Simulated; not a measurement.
Start of a relaxation of WTe2 on WTe2 on WTe2 (WTe2 trigonal-prismatic (1H), a metastable form; facing atoms over hollows or bridges):

```xyz
9
Lattice="3.5102 0.0000 0.0000 -1.7551 3.0399 0.0000 0.0000 0.0000 35.0600" Properties=species:S:1:pos:R:3 pbc="T T T"
Te     1.7551     1.0133     9.0000
W      0.0000     2.0266    10.8100
Te     1.7551     1.0133    12.6200
Te     0.0000     0.0000    15.7200
W      0.0000     2.0266    17.5300
Te     0.0000     0.0000    19.3400
Te     1.7551     1.0133    22.4400
W      0.0000     2.0266    24.2500
Te     1.7551     1.0133    26.0600
```

Calculation: PBE+D3(BJ) (plane waves to 420 eV, PAW). Spin–orbit coupling is left out. Its k-point mesh 9×9×1, Fermi–Dirac width 0.01 eV. A dipole correction is on.

Held fixed: the whole cell; free forces relaxed under 0.012 eV/Å.

Task: What does it relax into, and how much energy is released?

Result: The energy falls by 0.066 eV, and the end has space group P-6m2, which the start had and the run cannot lower; the largest move of an atom within the cell is 0.347 Å (Te1).

```xyz
9
Lattice="3.5102 0.0000 0.0000 -1.7551 3.0399 0.0000 0.0000 0.0000 35.0600" Properties=species:S:1:pos:R:3 pbc="T T T"
Te     1.7551     1.0133     8.6532
W      0.0000     2.0266    10.4768
Te     1.7551     1.0133    12.2974
Te     0.0000     0.0000    15.7100
W      0.0000     2.0266    17.5306
Te     0.0000     0.0000    19.3511
Te     1.7551     1.0133    22.7620
W      0.0000     2.0266    24.5826
Te     1.7551     1.0133    26.4063
```
